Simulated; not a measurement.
Start from Mg in the hcp (Mg type) structure (space group P6_3/mmc, No. 194; relaxed with 0.1 eV smearing).

```
Mg
1.0
    3.19522     0.00000     0.00000
   -1.59761     2.76714     0.00000
    0.00000     0.00000     5.19658
Mg
2
Cartesian
  1.59761   0.92238   3.89744
  0.00000   1.84476   1.29915
```

Cartesian axes are those of the cell as printed.

Level of theory: Kohn–Sham DFT with the PBE functional, run with PAW and 420 eV plane waves, no spin-orbit coupling.

Strains are applied to the cell and any free atomic positions relax.

One change was made to it. Results:

```csv
quantity,base,after
energy relative to the base (free energy F),0 meV/atom,+0.5 meV/atom
shortest interatomic distance,3.187 Å,3.191 Å
```

Problem. What was done to the base?
A) uniaxial strain ε_xx = −2.50 %
B) uniaxial strain ε_xx = +1.00 %
C) uniaxial strain ε_xx = +2.50 %

Solution. B, uniaxial strain ε_xx = +1.00 %. For comparison, the energy relative to the base in the other runs: uniaxial strain ε_xx = −2.50 % gives +3.1 meV/atom; uniaxial strain ε_xx = +2.50 % gives +2.7 meV/atom.

Stability against distortions was not tested.
